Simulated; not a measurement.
Structures of equal composition on the (111)A surface of zinc-blende InP (In plane on top): 2x2 Si adatom at H3; 2x2 Si adatom at T4. The slabs share one bottom face, and each structure is named by its start. These are constructed structures in small cells; real faces may alloy, dewet or reconstruct in larger ones, and not all known structures of the face are among them. Slabs of about 15 Å with all that they carry, Fermi-Dirac smearing of 0.025 eV. Bottom of the slabs: H caps. Relaxed from the named starts with such symmetry as they have, on meshes of like density; energies extrapolated to zero smearing; no spin-orbit coupling, no U. Spin-polarised runs, if any, are marked in brackets, and their order is one that fits the cell; the others ran without spin.

Host crystal: zinc-blende InP, with a band gap (PBE, scalar-relativistic without spin-orbit coupling).

Level of theory: r2SCAN, at the PBE geometry (plane waves to 500 eV, PAW).

Task: Put the candidates in order of energy per 1x1 cell, lowest first, for r2SCAN, at the PBE geometry.

Result: 2x2 Si adatom at T4 (0.000 eV [spin, 0.8 μB a cell], no gap over 0.04 eV on the mesh), 2x2 Si adatom at H3 (0.011 eV [spin, 1.0 μB a cell], gap 0.27 eV on the mesh)
